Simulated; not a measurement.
# (Al,Ga,In)As: Al3Ga4InAs8

A 32-atom cell of (Al,Ga,In)As started in the zinc blende structure, site fractions Al 0.375, Ga 0.500, In 0.125, short-range order -0.09 among the nearest mixed sites of the first mixed sublattice (0 is random, a negative value favours unlike neighbours), space group P1 at the end.

The mixing enthalpy is taken against the end members in the zinc blende type, relaxed in the same cell and mesh.

All values below come from PBE (plane waves to 420 eV, PAW). Spin–orbit coupling is left out; PBE gaps are too small against experiment. Its k-point mesh 3×3×3, Fermi–Dirac width 0.01 eV.

| Property | Value |
|---|---|
| volume per atom | 24.29 Å³ |
| As–Ga bonds (within 1.22 times the sum of covalent radii) | 2.494 Å on average, from 2.477 to 2.515 (32) |
| Al–As bonds (within 1.22 times the sum of covalent radii) | 2.486 Å on average, from 2.461 to 2.506 (24) |
| As–In bonds (within 1.22 times the sum of covalent radii) | 2.640 Å on average, from 2.633 to 2.648 (8) |
| mixing enthalpy per site of the mixed sublattice | 18 meV |
| departure of the mean lattice parameter from Vegard's line | under 0.15 %, inside the noise of the relaxations |
| PBE gap over the mesh and listed points off it | 0.61 eV |

```yaml
crystal:
  lattice:
    - [-5.79468, 5.79247, 5.79403]
    - [5.79314, -5.79006, 5.79008]
    - [5.79321, 5.78859, -5.79162]
  atoms:
    - { symbol: In, position: [0.99974, 0.25181, 0.74724] }
    - { symbol: Al, position: [0.00003, 0.50108, 0.49779] }
    - { symbol: Ga, position: [0.99981, 0.74717, 0.25133] }
    - { symbol: Al, position: [0.25265, 0.99717, 0.74711] }
    - { symbol: In, position: [0.00009, 0.99852, 0.00190] }
    - { symbol: Ga, position: [0.25425, 0.25237, 0.50142] }
    - { symbol: Al, position: [0.25533, 0.50724, 0.25705] }
    - { symbol: Ga, position: [0.49562, 0.74860, 0.74830] }
    - { symbol: Ga, position: [0.25434, 0.75161, 0.00267] }
    - { symbol: Al, position: [0.49552, 0.99797, 0.49818] }
    - { symbol: Ga, position: [0.50452, 0.25274, 0.25286] }
    - { symbol: Ga, position: [0.74607, 0.49745, 0.74867] }
    - { symbol: Ga, position: [0.50435, 0.50264, 0.00279] }
    - { symbol: Al, position: [0.74677, 0.74415, 0.49443] }
    - { symbol: Al, position: [0.74595, 0.99821, 0.24738] }
    - { symbol: Ga, position: [0.74460, 0.25194, 0.00191] }
    - { symbol: As, position: [0.26402, 0.51169, 0.01399] }
    - { symbol: As, position: [0.24766, 0.74774, 0.74849] }
    - { symbol: As, position: [0.24929, 0.99908, 0.49841] }
    - { symbol: As, position: [0.49603, 0.24989, 0.99988] }
    - { symbol: As, position: [0.26457, 0.26462, 0.26202] }
    - { symbol: As, position: [0.50016, 0.50231, 0.75233] }
    - { symbol: As, position: [0.50325, 0.75376, 0.50299] }
    - { symbol: As, position: [0.73562, 0.99937, 0.99844] }
    - { symbol: As, position: [0.50097, 0.00228, 0.25307] }
    - { symbol: As, position: [0.73474, 0.24693, 0.74871] }
    - { symbol: As, position: [0.75249, 0.50004, 0.50096] }
    - { symbol: As, position: [0.00013, 0.73560, 0.00051] }
    - { symbol: As, position: [0.75145, 0.75119, 0.24995] }
    - { symbol: As, position: [0.99988, 0.98551, 0.73533] }
    - { symbol: As, position: [0.99933, 0.25006, 0.48358] }
    - { symbol: As, position: [0.00078, 0.49924, 0.25032] }
```
